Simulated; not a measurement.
For L1₀ (CuAu-type) TiAl, PBEsol (PAW) gives:

| Item | Result |
|---|---|
| lattice constant a | 2.795 Å |
| c axis length | 4.038 Å |
| bulk modulus | 120 GPa |
| cohesive energy | 5.23 eV/atom |
| elastic constant C11 (along a of the two-atom P4/mmm cell) | 204 GPa |
| elastic constant C44 | 120 GPa |
| Voigt–Reuss–Hill shear modulus | 71.8 GPa |
| enthalpy of formation | -0.411 eV/atom |

**Question.** What does r²SCAN (PAW) give for the same quantities?

**Answer.** 
- lattice constant a: 2.812 Å (goes up by 0.6 %)
- lattice parameter c: 4.062 Å (increases by 0.6 %)
- bulk modulus: 121 GPa (is nearly the same)
- cohesive energy: 4.58 eV/atom (shrinks by 0.65 eV/atom)
- elastic constant C11: 211 GPa (rises by 3.4 %)
- elastic constant C44: 124 GPa (rises by 3.3 %)
- Voigt–Reuss–Hill shear modulus: 78.0 GPa (grows by 8.6 %)
- formation enthalpy: -0.453 eV/atom (moves by -0.042 eV/atom)

For comparison: lattice constant a 2.826 Å (measured, temperature not stated, not corrected to a static lattice, P4/mmm two-atom cell, a_fct/√2; as tabulated in Zope and Mishin (2003), arXiv:cond-mat/0306298); lattice parameter c 4.077 Å (measured, temperature not stated, no zero-point or thermal correction; as tabulated in Zope and Mishin (2003), arXiv:cond-mat/0306298); cohesive energy 4.51 eV/atom (measured, temperature not stated, not corrected to a static lattice; as tabulated in Zope and Mishin (2003), arXiv:cond-mat/0306298); elastic constant C44 109 GPa (measured, 0 K, extrapolated to 0 K, Ti-56 at.% Al crystal; axes of the face-centred tetragonal cell; as tabulated in Qi et al. (2023), arXiv:2305.11825); formation enthalpy -0.38 eV/atom (measured, temperature not stated, no zero-point or thermal correction; as tabulated in Zope and Mishin (2003), arXiv:cond-mat/0306298).

Changes are worked out from the printed values. Cohesive energies are taken against free atoms, with Ti in a quintet state (the real atom's ground state is a triplet).

Unless a cell is named, each level is at its own relaxed cell (PBEsol 15.78, r²SCAN 16.06 Å³/atom).

The program's density-functional and Hartree–Fock values are scalar-relativistic unless marked +SOC, with PAW data made under PBE.
